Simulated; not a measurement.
The parent structure is Ca(OH)₂ (space group P-3m1, No. 164; a = 3.5612 Å, c = 4.7677 Å; layered).

One thing is altered: cell and atoms relaxed at a pressure of 30 GPa.

Levels (PAW): PBEsol (420 eV, no SOC); PBEsol+SOC (420 eV, noncollinear with spin-orbit coupling).

The geometry is relaxed with PBEsol.

| Item | Result |
|---|---|
| PBEsol lowest conduction level above the VBM at special points | M 4.92 eV; Γ 5.64 eV; A 6.95 eV; L 6.98 eV |
| PBEsol smallest direct gap | 5.71 eV |
| PBEsol hole mass | 1.3 mₑ along c, 1.4 mₑ across (at K) |
| PBEsol gap character | indirect, K → M |

What does PBEsol+SOC give at this geometry for the lowest conduction level above the VBM at special points, smallest direct gap, hole mass and gap character?

The lowest conduction level above the VBM at special points remains M 4.92 eV; Γ 5.64 eV; A 6.95 eV; L 6.98 eV; the smallest direct gap drops by 0.02 eV, from 5.71 eV to 5.69 eV; the hole mass stays 1.3 mₑ along c, 1.4 mₑ across (at K); the gap character remains indirect, K → M.

Single points use the geometry relaxed with PBEsol. The spin-orbit shifts are approximate. Load acts through the strain it causes; cell and atoms are relaxed under it. Masses are band curvatures over ±0.01 Å⁻¹ around the edge. Stability against distortions was not tested. No other phases were tried under pressure. No dispersion term is included in the PBEsol runs.
